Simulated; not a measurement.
Bond-angle distributions (per cent of the angles at each element, bins of 10°) of a relaxed model of amorphous alumina (Al24O36) at 3.37 g/cm³. These are PBE, scalar-relativistic without spin-orbit coupling (plane waves to 420 eV, PAW) values and carry that method's errors.

It comes from a melt-quench run on a machine-learned potential (CHGNet), relaxed afterwards by DFT. O atoms were pushed apart under 1.9 Å during the dynamics, to hinder bonds among them. It is the lowest in DFT energy of 2 quenches. It is a model cell: composition and starting density were chosen by hand, and all elements were melted together. No dispersion term was used. Its density started from a set value of 3.37 and ended at 3.37 g/cm³. The quench (nominally 550 K/ps over its main leg) was far faster than any real one, so the model tends to hold more defects than a real film. One small periodic cell is one sample of the glass; other quenches scatter about these values. The volume was held where the preparation left it, at a PBE pressure of 1.8 GPa. Stress components on the final sampling reach 2.4 GPa.

Bonds are counted up to Al-Al 2.66 Å, Al-O 2.26 Å, O-O 1.58 Å. Two cations that share two anions don't count as bonded, nor two that share one unless they lie closer than Al-Al 2.59 Å.

```tsv
angle (°)	at Al	at O
50-60	0	0
60-70	0	0
70-80	8	0
80-90	20	1
90-100	22	27
100-110	19	19
110-120	10	18
120-130	4	17
130-140	4	13
140-150	3	4
150-160	6	2
160-170	4	0
170-180	1	0
```

They go with these counts of neighbours within the cut-offs, cation contacts included: Al mean 4.8, most often 5; O mean 3.2, most often 3.
